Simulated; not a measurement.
A structure of (AlN)7/(GaN)1 wurtzite (11-20) superlattice on AlN off equilibrium:

```xyz
32
Lattice="5.4218 0.0000 0.0000 0.0000 5.0182 0.0000 0.0000 0.0000 12.5989" Properties=species:S:1:pos:R:3 pbc="T T T"
Al    -0.0028    -0.0104    -0.0025
N     -0.0147     1.8888     0.0280
Al     3.6173     2.4986    -0.0025
N      3.6292     4.3979     0.0280
Al     2.7093    -0.0143     1.5667
N      2.7085     1.8966     1.5576
Al     0.9052     2.4948     1.5667
N      0.9060     4.4056     1.5576
Al     0.0004    -0.0177     3.1258
N     -0.0001     1.8964     3.1293
Al     3.6141     2.4913     3.1258
N      3.6146     4.4055     3.1293
Al     2.7110    -0.0174     4.6929
N      2.7110     1.8967     4.6929
Al     0.9035     2.4917     4.6929
N      0.9035     4.4058     4.6929
Al     0.0004    -0.0177     6.2601
N     -0.0001     1.8964     6.2565
Al     3.6141     2.4913     6.2601
N      3.6146     4.4055     6.2565
Al     2.7093    -0.0143     7.8191
N      2.7085     1.8966     7.8283
Al     0.9052     2.4948     7.8191
N      0.9060     4.4056     7.8283
Al    -0.0028    -0.0104     9.3884
N     -0.0147     1.8888     9.3579
Al     3.6173     2.4986     9.3884
N      3.6292     4.3979     9.3579
Ga     2.7271    -0.0128    10.9924
N      2.7682     1.9495    10.9924
Ga     0.8874     2.4963    10.9924
N      0.8463     4.4585    10.9924
```

Method: PBE (plane waves to 420 eV, PAW). Scalar-relativistic, without spin–orbit coupling. Its k-point mesh 5×5×2, Fermi–Dirac width 0.01 eV.

Problem. What forces act on the atoms (eV/Å, in the order given), and what is the pressure?

Solution. 
```csv
atom,Fx,Fy,Fz
Al1,0.038,-0.014,0.021
N2,0.011,-0.034,-0.066
Al3,-0.038,-0.014,0.021
N4,-0.011,-0.034,-0.066
Al5,-0.018,0.003,0.024
N6,0.003,0.002,0.013
Al7,0.018,0.003,0.024
N8,-0.003,0.002,0.013
Al9,-0.002,-0.004,0.002
N10,-0.003,0.010,-0.009
Al11,0.002,-0.004,0.002
N12,0.003,0.010,-0.009
Al13,0.003,-0.010,0.000
N14,-0.004,0.005,0.000
Al15,-0.003,-0.010,0.000
N16,0.004,0.005,0.000
Al17,-0.002,-0.004,-0.002
N18,-0.003,0.010,0.009
Al19,0.002,-0.004,-0.002
N20,0.003,0.010,0.009
Al21,-0.018,0.003,-0.024
N22,0.003,0.002,-0.013
Al23,0.018,0.003,-0.024
N24,-0.003,0.002,-0.013
Al25,0.038,-0.014,-0.021
N26,0.011,-0.034,0.066
Al27,-0.038,-0.014,-0.021
N28,-0.011,-0.034,0.066
Ga29,-0.007,0.021,0.000
N30,0.013,0.055,0.000
Ga31,0.007,0.021,0.000
N32,-0.013,0.055,0.000
```

Pressure: 1.21 GPa.
